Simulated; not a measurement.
Level of theory: PBE, no SOC.

One of the cells below gave these results:

The band gap is 1.21 eV and the gap character is indirect, Γ → Γ–X (83 % along). The smallest direct gap is 3.43 eV and the electron mass (principal values) is 0.23, 0.23, 1.3 mₑ. The hole mass (degenerate bands, along [100]) is 0.25, 0.25, 0.35 mₑ.

Cell A:

```xyz
2
Lattice="0.0000 2.2046 2.2046 2.2046 0.0000 2.2046 2.2046 2.2046 0.0000" Properties=species:S:1:pos:R:3 pbc="T T T"
P      3.3070     3.3070     3.3070
B      0.0000     0.0000     0.0000
```

Cell B:

```xyz
2
Lattice="0.0000 2.2555 2.2555 2.2555 0.0000 2.2555 2.2555 2.2555 0.0000" Properties=species:S:1:pos:R:3 pbc="T T T"
P      3.3833     3.3833     3.3833
B      0.0000     0.0000     0.0000
```

Cell C:

```xyz
2
Lattice="0.0000 2.2363 2.2363 2.2363 0.0000 2.2363 2.2363 2.2363 0.0000" Properties=species:S:1:pos:R:3 pbc="T T T"
P      3.3544     3.3544     3.3544
B      0.0000     0.0000     0.0000
```

Q: Which cell is it?

A: Cell B, BP in the zinc blende structure (space group F-43m, No. 216). The others: cell A has band gap 1.11 eV and gap character indirect, Γ → Γ–X (84 % along); cell C has band gap 1.17 eV and gap character indirect, Γ → Γ–X (84 % along).

The conduction-band minimum is placed at the lowest sampled point of a coarse Γ–X path, so 83 % and 84 % are not a real difference between the cells. Effective masses come from finite differences of ±0.01 Å⁻¹. Each relaxation kept the symmetry of its starting cell; stability was not tested. The cells were relaxed under hydrostatic pressure: 4.2 GPa for B, 9 GPa for C and 18 GPa for A.
